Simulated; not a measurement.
Input:

End structure of Si on the 1x1 (111) surface of fcc Rh, one in a 1x1 cell, started at the site 'hollow Rh-Rh-Rh over Rh at depth 4.4 Å':

```yaml
crystal:
  lattice:
    - [2.70822, 0.00000, 0.00000]
    - [-1.35411, 2.34539, 0.00000]
    - [0.00000, 0.00000, 26.00000]
  atoms:
    - { symbol: Rh, position: [0.33333, 0.66667, 0.37435] }
    - { symbol: Rh, position: [0.66667, 0.33333, 0.45810] }
    - { symbol: Rh, position: [0.00000, 0.00000, 0.54210] }
    - { symbol: Rh, position: [0.33333, 0.66667, 0.63051] }
    - { symbol: Si, position: [0.66667, 0.33333, 0.70491] }
```

Slab: 5 atoms, 6.5 Å thick at the start under the adsorbate (thin: gaps and levels are the slab's own); k 12x12x1, smearing 0.1 eV, dipole-corrected; 2 atoms held, the rest relaxed; symmetry of the start imposed; no spin, no spin-orbit, no U, no dispersion correction. At the end it is bonded to 3 Rh. In PBE it is, or lies within 0.03 eV of, the lowest of the starts that converged.

A negative adsorption energy means that the adsorbate is more stable on the surface than in its reference.

### Question
Estimate the change of the work function that PBE returns for this input.

### Answer
-0.17 eV

### Question
What adsorption energy per Si atom, against bulk silicon (not a free atom), does PBE give?

### Answer
-0.72 eV

### Question
Estimate the change of the step from the bottom to the top vacuum level, against the clean slab that PBE returns for this input.

### Answer
-0.11 eV

### Question
What is the computed work function of the top face (PBE)?

### Answer
4.98 eV
